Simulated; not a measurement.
**GdAg2 (I4/mmm, No. 139)**

All values below come from r²SCAN (plane waves, PAW).

Run with plane-wave cutoff 560 eV, 20×20×20 k mesh, Fermi–Dirac smearing 0.05 eV, spin-polarised with parallel moments, scalar-relativistic PAW data made under PBE.

Cell (relaxed at this level):

```yaml
crystal:
  lattice:
    - [-1.86856, 1.86856, 4.66938]
    - [1.86856, -1.86856, 4.66938]
    - [1.86856, 1.86856, -4.66938]
  atoms:
    - { symbol: Ag, position: [0.32703, 0.32703, 0.00000] }
    - { symbol: Ag, position: [0.67297, 0.67297, 0.00000] }
    - { symbol: Gd, position: [0.00000, 0.00000, 0.00000] }
```

```
Quantity         Value
------------  --------
bulk modulus  78.0 GPa
```

Note: the magnetic order was assumed, not searched for or taken from measurement; the bulk modulus is −V dP/dV from two relaxed cells at ±2 % in volume; the 4f shell is treated without U or exact exchange, so its levels and filling can be wrong.

The run started spin-polarised and ended ferromagnetic, with 7.29 μB per cell (one Gd atom).

Spin–orbit coupling is not included.

Computed values are for the static lattice.
